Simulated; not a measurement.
Results of PBE-D3(BJ) (plane waves, PAW) for 1T (CdI2-type) CoBr2.

Task: Give the computed interlayer binding energy and layer repeat distance.

Result: 
* **interlayer binding energy**: 15.3 meV/Å²
* **layer repeat distance**: 6.073 Å

Note: the magnetic order was assumed, not searched for or taken from measurement; a distance lies near a switch of the dispersion term, which can move the cell.
